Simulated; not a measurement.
## Short convergence ladders for a (110) slab of MnS (cut from a parent of space group no. 216; 12 atoms in the cell)

```yaml
crystal:
  lattice:
    - [4.96177, 0.00000, 0.00000]
    - [0.00000, 3.50850, 0.00000]
    - [0.00000, 0.00000, 22.77118]
  atoms:
    - { symbol: Mn, position: [0.00000, 0.75000, 0.38444], spin: 4.0 }
    - { symbol: Mn, position: [0.50000, 0.25000, 0.30741], spin: 4.0 }
    - { symbol: Mn, position: [0.00000, 0.75000, 0.53852], spin: 4.0 }
    - { symbol: Mn, position: [0.50000, 0.25000, 0.46148], spin: 4.0 }
    - { symbol: Mn, position: [0.00000, 0.75000, 0.69259], spin: 4.0 }
    - { symbol: Mn, position: [0.50000, 0.25000, 0.61556], spin: 4.0 }
    - { symbol: S, position: [0.25000, 0.75000, 0.30741] }
    - { symbol: S, position: [0.75000, 0.25000, 0.38444] }
    - { symbol: S, position: [0.25000, 0.75000, 0.46148] }
    - { symbol: S, position: [0.75000, 0.25000, 0.53852] }
    - { symbol: S, position: [0.25000, 0.75000, 0.61556] }
    - { symbol: S, position: [0.75000, 0.25000, 0.69259] }
```
(The spins are starting values, not results. All start parallel. The cell is hypothetical: its lattice is far shorter than that of real zinc-blende MnS, whose Mn is high-spin and orders antiferromagnetically. The net moments below are far smaller than the parallel start, and belong to this compressed cell, not to real MnS.)

Base method: PBEsol, default PAW files made with PBE (plane waves).

Base settings: basis.ecutwfc = 420 eV; kpoints.mp_grid.grid = 3 4 1; hamiltonian.xc = pbesol; hamiltonian.pseudopotentials = {kind: paw} (the program's default PAW files); magnetization.spin_polarized = true; scf.occupations.method = gaussian; scf.occupations.width = 0.1 eV.

The count of work is k-points × plane waves × bands × iterations; it is no time. Core times come from one kind of shared machine, to one figure; runs under 30 s give none.

**The vacuum**

The mesh stays at the base's, so the ladder's end is converged at best in this setting alone.

Only quantities that move along the ladder and can be compared are tabulated.

These are the values that this program gave, and no reference: magnetic slabs can end in a higher state.

| vacuum between outermost atoms (Å) | free energy less the last step's (meV/atom) | largest difference of a force vector from the last step's (eV/Å) | net moment (μB/atom) | count of work / last | core time / last (rough) |
|---|---|---|---|---|---|
| 3.0 | -50.30 | 0.783 | 0.639 | 0.36 | 0.3 |
| 5.0 | -1.83 | 0.027 | 0.667 | 0.58 | 0.7 |
| 7.0 | -0.12 | 0.004 | 0.671 | 0.35 | 0.4 |
| 14.0 | 0.00 | 0.000 | 0.672 | 0.53 | 0.5 |
| 30.0 | 0.00 | 0.000 | 0.672 | 1.0 | 1 |

Smallest vacuum between outermost atoms (Å) that holds the free energy within 5 meV/atom of the last step, with all finer ones: 5.0; the step before is off by 50 meV/atom.

Smallest vacuum between outermost atoms (Å) that holds the net moment within 0.02 μB/atom of the last step, with all finer ones: 5.0; the step before is off by 0.032 μB/atom.

Smallest vacuum between outermost atoms (Å) that holds the forces within 0.02 eV/Å of the last step, with all finer ones: 7.0, at 0.35 of the last step's count of work and about 0.4 of the last step's time; the step before is off by 0.027 eV/Å.

**The k-point mesh**

Only quantities that move along the ladder and can be compared are tabulated.

The magnetic state is not the same in all runs (site moments differ, or a search went on to a lower state), so steps between rows are not convergence errors alone.

These are the values that this program gave, and no reference: magnetic slabs can end in a higher state.

```tsv
kpoints.mp_grid.grid	free energy less the last step's (meV/atom)	largest difference of a force vector from the last step's (eV/Å)	net moment (μB/atom)	count of work / last	core time / last (rough)
2 2 1	22.44	0.264	0.587	0.26	0.7
3 3 1	0.77	0.261	0.655	0.31	0.3
3 4 1	3.49	0.163	0.672	0.32	0.3
4 6 1	0.10	0.072	0.660	0.63	0.6
7 9 1	0.00	0.000	0.639	1.0	1
```

Coarsest kpoints.mp_grid.grid that holds the net moment within 0.01 μB/atom: not settled: the last two steps still differ by 0.020 μB/atom, over half the tolerance, so the ladder does not show it.

**The plane-wave cutoff**

The mesh stays at the base's, so the ladder's end is converged at best in this setting alone.

Only quantities that move along the ladder and can be compared are tabulated.

The magnetic state is not the same in all runs (site moments differ, or a search went on to a lower state), so steps between rows are not convergence errors alone.

These are the values that this program gave, and no reference: magnetic slabs can end in a higher state.

```tsv
basis.ecutwfc	free energy less the last step's (meV/atom)	largest difference of a force vector from the last step's (eV/Å)	net moment (μB/atom)	count of work / last	core time / last (rough)
210 eV	3245.61	0.987	0.716	0.28	0.5
295 eV	120.48	0.071	0.685	0.27	0.3
420 eV	1.40	0.004	0.672	0.37	0.4
505 eV	0.73	0.002	0.672	0.49	0.5
840 eV	0.00	0.000	0.673	1.0	1
```

Coarsest basis.ecutwfc that holds the net moment within 0.02 μB/atom of the last step, with all finer ones: 295 eV, at 0.27 of the last step's count of work and about 0.3 of the last step's time; the step before is off by 0.043 μB/atom.

Coarsest basis.ecutwfc that holds the forces within 0.02 eV/Å of the last step, with all finer ones: 420 eV, at 0.37 of the last step's count of work and about 0.4 of the last step's time; the step before is off by 0.071 eV/Å.

Coarsest basis.ecutwfc that holds the free energy within 5 meV/atom of the last step, with all finer ones: 420 eV, at 0.37 of the last step's count of work and about 0.4 of the last step's time; the step before is off by 120 meV/atom.

On the base run: the starting cell comes from a database of computed structures (which also holds hypothetical and non-ambient phases and stackings), without a prior relaxation at this level. The slab is cut from that crystal, and its faces are unrelaxed. Its lattice was rescaled by up to half a per cent. The magnetic order is the one reached from the typed start; others were not searched systematically. The program warned that a starting moment was not kept. The program warned that, by what it read of turns of the moments, another magnetic order lies lower. In the base run, forces exceed 1 eV/Å. Without a gap this mesh is coarse (it stands for a supercell whose shortest in-plane vector is 14 Å).

Keys are those of the program.
